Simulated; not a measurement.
## Ni3Sn2S2 (space group R-3m, No. 166; non-magnetic)

```cif
data_Ni9S6Sn6
_chemical_formula_sum 'Ni9 Sn6 S6'
_space_group_name_H-M_alt 'R-3m :H'
_space_group_IT_number 166
_space_group_name_Hall '-R 3 2"'
_cell_length_a 5.42434
_cell_length_b 5.42434
_cell_length_c 13.03090
_cell_angle_alpha 90.000
_cell_angle_beta 90.000
_cell_angle_gamma 120.000
loop_
_atom_site_label
_atom_site_type_symbol
_atom_site_symmetry_multiplicity
_atom_site_Wyckoff_symbol
_atom_site_fract_x
_atom_site_fract_y
_atom_site_fract_z
_atom_site_occupancy
Ni1 Ni 9 e 0.00000 0.50000 0.00000 1
Sn1 Sn 3 a 0.00000 0.00000 0.00000 1
Sn2 Sn 3 b 0.00000 0.00000 0.50000 1
S1 S 6 c 0.00000 0.00000 0.21883 1
```
(The calculation used a cell of 7 atoms; values per cell refer to that cell.)

All numbers come from Kohn–Sham DFT with the PBEsol functional, run with PAW and 420 eV plane waves, spin-orbit coupling left out. Γ-centred 11×11×11 mesh, Fermi–Dirac width 0.05 eV.

```json
{
  "volume_per_atom": "15.81 Å³",
  "density": "7.17 g/cm³",
  "band_gap": "zero",
  "total_energy": "-4441.058 eV/atom (σ→0; compares only within this code and set-up)"
}
```

Stability against distortions was not tested. Starting moments died away, wholly or in part, for the base; another magnetic solution may exist. The final runs are not spin-polarised.
